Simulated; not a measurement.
Take Cd₂SnO₄ (space group Pbam, No. 55; a = 5.571 Å, b = 9.929 Å, c = 3.199 Å) as the base.

All numbers come from plane-wave PAW DFT at the PBEsol level (unnamed code 420 eV), no spin-orbit coupling.

For the base:

| Property | Value |
|---|---|
| Band gap | 0.48 eV |
| Electron mass | 0.15 mₑ along a, 0.12 mₑ along b, 0.14 mₑ along c (at Γ) |

The change: a hydrostatic pressure of 1.5 GPa.

Question: How does this affect the band gap?

Answer: The band gap goes up by 0.03 eV (0.48 eV → 0.51 eV).

Question: Predict the new electron mass.

Answer: The electron mass goes from 0.15 mₑ along a, 0.12 mₑ along b, 0.14 mₑ along c (at Γ) to 0.16 mₑ along a, 0.13 mₑ along b, 0.14 mₑ along c (at Γ).

Load acts through the strain it causes; cell and atoms are relaxed under it. Masses are band curvatures over ±0.01 Å⁻¹ around the edge. Stability against distortions was not tested.
